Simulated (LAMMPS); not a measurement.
Quenches with several potentials: a melt of Cu (fcc) with 25 % of Cu sites Ni, cooled from 2030 K to 300 K at 1e+14 K/s, at zero pressure.

Interatomic potentials used:
- EAM-type CuNi.eam.alloy: classical MD, pair style eam/alloy, file CuNi.eam.alloy (LAMMPS); Onat and Durukanoglu, J Phys Cond Matt, 26, 035404 (2014)
- EAM-type smf7: classical MD, pair style eam, the elements' _smf7.eam files (smf7) (LAMMPS); Foiles, Phys Rev B 32, 7685 (1985)
- EAM-type universal-3 set of Foiles, Baskes and Daw: classical MD, pair style eam, the elements' _u3.eam files (universal-3 set of Foiles, Baskes and Daw) (LAMMPS); Foiles et al, Phys Rev B, 33, 7983 (1986)

```
potential                                           state                  density  coordination number of Cu by Ni                                                         most common Cu-Cu-Ni angle  energy above the crystal  rough cost (ms per atom and simulated ps)
--------------------------------------------------  -----  -----------------------  -------------------------------  ---------------------------------------------------------------------------------  ------------------------  -----------------------------------------
EAM-type CuNi.eam.alloy                             glass  8.44 g/cm³ (one sample)         3.27 (counted to 3.34 Å)  at the 3° bin centred on 58.5°, after smoothing over three bins (mean of all 96°)             0.085 eV/atom                                     1 to 3
EAM-type smf7                                       glass  8.38 g/cm³ (one sample)         3.06 (counted to 3.30 Å)  at the 3° bin centred on 58.5°, after smoothing over three bins (mean of all 97°)                         -                                   0.3 to 1
EAM-type universal-3 set of Foiles, Baskes and Daw  glass  8.56 g/cm³ (one sample)         3.19 (counted to 3.30 Å)  at the 3° bin centred on 58.5°, after smoothing over three bins (mean of all 96°)             0.083 eV/atom                                     1 to 3
```

Costs are rough: whole-run CPU time with set-up and analysis, from shared machines, in bands a factor of about three wide.
